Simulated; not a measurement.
The reference is PbTiO$_{3}$ in the cubic perovskite structure (space group Pm-3m, No. 221; a = 3.9192 Å).

The other end (x = 1) is TiCO₃ in the cubic perovskite structure (space group Pm-3m, No. 221; a hypothetical phase, not in the database extracts checked): 10.86 Å³/atom, gap zero; this end may not be an ambient phase.

Method: PBEsol (plane waves to 420 eV, PAW, no SOC).

The change: a fraction x = 0.5 of the Pb sites is given to C, ordered in a cell of 10 atoms (starting symmetry P4/mmm) and fully relaxed.

Starting cell:

```xyz
10
Lattice="-3.8543 0.0000 0.0000 0.0000 -3.8543 0.0000 0.0000 0.0000 7.7087" Properties=species:S:1:pos:R:3 pbc="T T T"
Pb     0.0000     0.0000     0.0000
C      0.0000     0.0000     3.8543
Ti    -1.9272    -1.9272     1.9272
Ti    -1.9272    -1.9272     5.7815
O      0.0000    -1.9272     1.9272
O      0.0000    -1.9272     5.7815
O     -1.9272    -1.9272     0.0000
O     -1.9272    -1.9272     3.8543
O     -1.9272     0.0000     1.9272
O     -1.9272     0.0000     5.7815
```

### Question
How does this affect the deviation of the volume from the linear and gap character?

### Answer
The deviation of the volume from the linear (Vegard-type) interpolation amounts to -0.1 %; the gap character (in this cell's own zone, which can be folded) comes out as indirect, X → k = (1/4, 1/4, -1/2) in the run's primitive reciprocal basis. This gap is only about 0.05 eV, as small as the smearing, and is read off a 12 × 12 × 6 k-mesh: a denser mesh could move the band edges or close it. The mixed cell, with C on the large perovskite site, is hypothetical.

These are small ordered cells, not random alloys; other orderings at the same x differ. With Pb present, leaving out spin-orbit coupling can change the band edges. Stability against distortions was not tested. No Hubbard U is applied, and correlation can decide whether such a compound is a metal. The final runs are not spin-polarised. Many cubic perovskites are stable only at high temperature; tilts and polar distortions were not tested. This is not the structure that PbTiO3 has at room temperature and ambient pressure. A zero or small gap of Ti2PbCO6 can be the functional's error rather than a property of the material. k-point labels follow each cell's own Brillouin zone.

The program is a first-principles code.
